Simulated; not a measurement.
Consider the energy change from cell B to cell A (1 Cu replaced by Au, in a slab cell with 71 atoms a plane). Reaction: cell B + Au (fcc) → cell A + Cu (fcc). Negative: the products are lower in energy.

Cell A: a layer of BN (P6₃/mmc), 72 atoms, hexagonal cell of 15.03 Å (195.8 Å²), symmetry P3m1 within 0.02 Å, 2.2 Å thick under 15 Å of vacuum, in-plane vectors held at the crystal's; planes from bottom to top: B35N36 | Au, its two faces unlike (dipole correction applied); B missing from the crystal's sites; added, foreign or displaced atoms, above the top plane: AuN3 bound through N to 2 B at 1.43 Å; spin state with PBE: parallel moments, net moment 2.0 μB a cell, k-point mesh 2×2×1.
```xyz
72
Lattice="15.0347 0.0000 0.0000 -7.5174 13.0205 0.0000 0.0000 0.0000 17.2921" Properties=species:S:1:pos:R:3 pbc="T T T"
B     -0.0070     1.4382     7.9383
N      1.2515     0.7258     7.9818
B     -1.2652     3.6134     7.9770
N     -0.0187     2.8746     8.0679
B     -2.5194     5.7904     7.9315
N     -1.2816     5.0623     8.0635
B     -3.7603     7.9593     7.8936
N     -2.5074     7.2367     7.9733
B     -5.0153    10.1284     7.8796
N     -3.7624     9.4054     7.8896
B     -6.2663    12.2999     7.8997
N     -5.0152    11.5750     7.8929
B      2.5025     1.4533     8.1050
N      3.7530     0.7258     7.9779
B      1.2060     3.5681     8.4355
N      2.5031     2.8857     8.3762
B     -0.0685     5.7761     8.4305
N      1.0041     4.9244     8.8416
B     -1.2520     7.9560     8.0963
N     -0.0113     7.2405     8.3679
B     -2.5090    10.1263     7.8931
N     -1.2566     9.4028     7.9701
B     -3.7641    12.3001     7.8968
N     -2.5109    11.5746     7.8473
B      5.0112     1.4387     7.9315
N      6.2600     0.7224     7.7887
B      3.8007     3.5678     8.4385
N      5.0230     2.8745     8.0630
N      4.0072     4.9204     8.8570
B      1.2281     8.0228     8.4316
N      2.5020     7.5258     8.8526
B     -0.0101    10.1360     7.9246
N      1.2393     9.4280     8.0558
B     -1.2589    12.2974     7.7969
N     -0.0062    11.5758     7.7845
B      7.5120     1.4479     7.7416
N      8.7653     0.7241     7.6845
B      6.2693     3.6135     7.9708
N      7.5129     2.8952     7.7819
B      5.0744     5.7750     8.4351
N      6.2857     5.0620     8.0598
B      3.7767     8.0226     8.4332
N      5.0154     7.2393     8.3683
B      2.5024    10.1381     7.9669
N      3.7650     9.4281     8.0582
B      1.2481    12.2975     7.7394
N      2.5021    11.5744     7.7797
B     10.0195     1.4481     7.6794
N     11.2735     0.7241     7.6912
B      8.7662     3.6199     7.7431
N     10.0194     2.8961     7.6894
B      7.5233     5.7903     7.9264
N      8.7682     5.0668     7.7879
B      6.2561     7.9555     8.0944
N      7.5112     7.2363     7.9684
B      5.0149    10.1359     7.9286
N      6.2610     9.4023     7.9713
B      3.7564    12.2973     7.7445
N      5.0105    11.5758     7.7917
B     12.5268     1.4473     7.7512
N     13.7789     0.7222     7.7986
B     11.2726     3.6196     7.7485
N     12.5256     2.8950     7.7911
B     10.0194     5.7910     7.7988
N     11.2705     5.0668     7.7926
B      8.7642     7.9591     7.8904
N     10.0194     7.2367     7.8457
B      7.5134    10.1260     7.8936
N      8.7668     9.4050     7.8874
B      6.2633    12.2970     7.8044
N      7.5153    11.5743     7.8516
Au     2.5017     5.7897     9.9273
```

Cell B: a layer of BN (P6₃/mmc), 72 atoms, hexagonal cell of 15.03 Å (195.8 Å²), symmetry P3m1 within 0.02 Å, 1.7 Å thick under 15 Å of vacuum, in-plane vectors held at the crystal's; planes from bottom to top: B35N36 | Cu, its two faces unlike (dipole correction applied); B missing from the crystal's sites; added, foreign or displaced atoms, above the top plane: CuN3 bound through N to 2 B at 1.43 Å; spin state with PBE: parallel moments, net moment 2.0 μB a cell, k-point mesh 2×2×1.
```
CELL_PARAMETERS angstrom
     15.03475     0.00000     0.00000
     -7.51737    13.02047     0.00000
      0.00000     0.00000    16.86141
ATOMIC_POSITIONS crystal
  B  0.05475 0.11048 0.47129
  N  0.11108 0.05573 0.47254
  B  0.05450 0.27745 0.47411
  N  0.10909 0.22081 0.47862
  B  0.05475 0.44468 0.47109
  N  0.10910 0.38869 0.47849
  B  0.05553 0.61129 0.46800
  N  0.11108 0.55576 0.47228
  B  0.05538 0.77790 0.46690
  N  0.11093 0.72234 0.46744
  B  0.05553 0.94466 0.46819
  N  0.11093 0.88900 0.46756
  B  0.22227 0.11166 0.47861
  N  0.27752 0.05572 0.47253
  B  0.21823 0.27498 0.49635
  N  0.27743 0.22199 0.49214
  B  0.21823 0.44368 0.49623
  N  0.26027 0.38037 0.51860
  B  0.22227 0.61102 0.47835
  N  0.27743 0.55586 0.49192
  B  0.22199 0.77774 0.46804
  N  0.27751 0.72220 0.47228
  B  0.22199 0.94465 0.46817
  N  0.27749 0.88895 0.46601
  B  0.38860 0.11047 0.47125
  N  0.44422 0.05545 0.46417
  B  0.38962 0.27496 0.49637
  N  0.44459 0.22081 0.47861
  N  0.45297 0.38034 0.51867
  B  0.38961 0.61507 0.49617
  N  0.45295 0.57306 0.51852
  B  0.38860 0.77853 0.47103
  N  0.44459 0.72418 0.47838
  B  0.38854 0.94448 0.46422
  N  0.44422 0.88918 0.46405
  B  0.55532 0.11114 0.46215
  N  0.61091 0.05566 0.45932
  B  0.55582 0.27745 0.47408
  N  0.61102 0.22226 0.46432
  B  0.55831 0.44366 0.49625
  N  0.61246 0.38869 0.47850
  B  0.55830 0.61505 0.49617
  N  0.61128 0.55584 0.49193
  B  0.55582 0.77878 0.47394
  N  0.61245 0.72418 0.47841
  B  0.55532 0.94459 0.46208
  N  0.61102 0.88917 0.46424
  B  0.72205 0.11123 0.45895
  N  0.77762 0.05566 0.45939
  B  0.72213 0.27795 0.46211
  N  0.77762 0.22236 0.45935
  B  0.72279 0.44467 0.47107
  N  0.77782 0.38905 0.46405
  B  0.72160 0.61100 0.47837
  N  0.77754 0.55576 0.47228
  B  0.72279 0.77853 0.47108
  N  0.77754 0.72219 0.47232
  B  0.72214 0.94459 0.46213
  N  0.77783 0.88918 0.46412
  B  0.88869 0.11114 0.46223
  N  0.94410 0.05545 0.46425
  B  0.88869 0.27795 0.46215
  N  0.94411 0.22226 0.46439
  B  0.88880 0.44473 0.46414
  N  0.94410 0.38905 0.46408
  B  0.88862 0.61129 0.46799
  N  0.94432 0.55579 0.46589
  B  0.88862 0.77774 0.46805
  N  0.94427 0.72234 0.46742
  B  0.88880 0.94448 0.46428
  N  0.94433 0.88895 0.46604
  Cu 0.38874 0.44462 0.56180
```

Reference: Cu (fcc, Fm-3m), 1 atom in the cell; spin state with PBE: run without spin, k-point mesh 28×28×28 on the run's own vectors. Conventional cell: a = 3.562 Å, b = 3.562 Å, c = 3.562 Å, α = 90.00°, β = 90.00°, γ = 90.00°.

Reference: Au (fcc, Fm-3m), 1 atom in the cell, k-point mesh 24×24×24 on the run's own vectors. Conventional cell: a = b = c = 4.1026 Å, α = β = γ = 90.00°.

Computed with an electronic-structure code (plane waves, PAW), its PAW set soft_1, cutoff 420 eV, 500 eV for r2SCAN. The structures are at rest with PBE+D3(BJ), within the held lattices; other levels are single points on them. HSE06 runs on coarser k-point meshes, mended by the PBE difference between the two meshes. Some cells are metallic or hold partly filled levels, where a hybrid on a coarse mesh is less sure. Neutral cells; Fermi-Dirac smearing of at most 0.10 eV in the solids, energies taken to zero width. The lattices are those relaxed with PBE+D3(BJ), so at other levels the solids can be strained, which adds to the spread. Larger cells are relaxed from a start prepared with the learned potential CHGNet, on a coarser mesh till forces fall under 0.03 eV/Å, which some starts already meet. A dispersion term (D3(BJ), or D4 for r2SCAN) was computed beside these levels and is taken off wherever the name lacks it. Space groups of crystals are read within 0.01 Å. No zero-point or thermal terms. The structures are the rest points that the relaxations reached, not proven lowest. Spin-orbit coupling is left out. The d electrons get no Hubbard U. No search over spin orders was made beyond those shown. Values are for these cell sizes.

### Question
What value does PBE give?

### Answer
1.94 eV, for cell B + Au (fcc) → cell A + Cu (fcc).

### Question
How does the value move with the functional?

### Answer
```tsv
Method	value (eV)	less PBE
PBE+D3(BJ)	1.93	-0.01
r2SCAN	2.25	0.31
r2SCAN+D4	2.26	0.32
HSE06	2.21	0.27
```

The levels shown span 0.33 eV, from PBE+D3(BJ) (1.93) to r2SCAN+D4 (2.26).

The program is an electronic-structure code.
